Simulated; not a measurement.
## Na interstitial in beta Si3N4

Level of theory: PBE, PAW (plane waves to 420 eV). A 1×1×3 supercell of 84 sites was used; the energies come from a 2×2×2 shifted sampling of its zone. Site at the start: void with 6N6Si nearest. Energies of charged states are corrected for periodic images (point charge plus alignment at distant sites). Dielectric constants: PBE linear response of the host. Host gap at this level: 4.25 eV. These values are not converged in cell size to better than tenths of an eV. Levels are measured in PBE's own, too narrow, gap. Spin–orbit coupling is left out. Each state is the lowest found from its start.

The name describes the start; the neighbours show where the added atom ended.

```json
[
 {"charge": "+1", "moment (μB)": "not spin-polarised", "largest move off a lattice site (Å)": "0.06", "neighbours of the added atom at the end (Å)": "N 2.49, N 2.50, N 2.50, N 2.50, N 2.50, N 2.51", "image correction with alignment (eV)": "0.39"},
 {"charge": "0*", "moment (μB)": "1.0", "largest move off a lattice site (Å)": "0.06", "neighbours of the added atom at the end (Å)": "N 2.49, N 2.49, N 2.50, N 2.50, N 2.50, N 2.51", "image correction with alignment (eV)": "–"}
]
```

* At this level the carrier isn't localised at the defect: at charge 0 electrons occupy the conduction band. Such a state is shallow or no state of the defect, and this cell gives it no level.

No other site or start that was run ended lower by more than 0.1 eV.

Flagged in the runs: a doubtful potential alignment, a host whose relaxation on this sampling wasn't shown to rest.
